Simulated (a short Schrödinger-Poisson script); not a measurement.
# MOS inversion layer, Al2O3 on p-type In0.53Ga0.47As

Stack: MOS inversion layer, Al2O3 on p-type In0.53Ga0.47As, at 300 K.

```tsv
layer	material	thickness (nm)	Na (cm⁻³)
1	Al2O3	7	-
2	In0.53Ga0.47As	970	1.7e17
```

The device is made up for the run: typed textbook-type constants, with dimensions and the other settings drawn at random. Al2O3: permittivity 9, conduction-band edge (eV) 3.16, gap (eV) 6.8, electron mass (mₑ) 0.3. In0.53Ga0.47As: permittivity 13.9, conduction-band edge (eV) 0, gap (eV) 0.74, Nv at 300 K (cm⁻³) 7.7e18.

Channel valleys (confinement mass, in-plane density-of-states mass, number): Γ 0.041, 0.041, 1. At the gate the conduction-band edge of layer 1 lies 3.42 eV − eVg above the Fermi level of the channel; the field vanishes at the back. Gaps are held at their typed values at every temperature. Mesh 0.03 nm at interfaces.

From a short Schrödinger-Poisson script (our own, NumPy): 1D Poisson equation in equilibrium, electrons quantum, Hartree (BenDaniel-Duke, 12 states a valley, the channel's in-plane mass for all, wave functions ending at the dielectric), parabolic valleys, classical holes, full ionisation, no traps, pinning or gate leakage.

```csv
Vg (V),electrons (cm⁻²),C (μF/cm²),Γ E0 (meV),Γ E1 (meV)
0.3,2.63e7,0.158,252.4,343.9
0.5,1.12e10,0.182,95.2,198.9
0.7,3.91e11,0.557,-8.3,105.5
0.9,1.12e12,0.644,-60.5,62.8
1.1,1.91e12,0.677,-104.0,29.7
1.3,2.75e12,0.701,-143.3,2.2
1.5,3.63e12,0.719,-179.9,-21.2
1.7,4.52e12,0.732,-214.9,-42.2
1.9,5.43e12,0.742,-248.9,-61.9
```

Gate voltages with under 1e6 electrons/cm² are left out.

Subbands count from the Fermi level.

Above a few 1e12 electrons/cm² a light Γ valley is non-parabolic and upper valleys begin to fill, which the model leaves out.
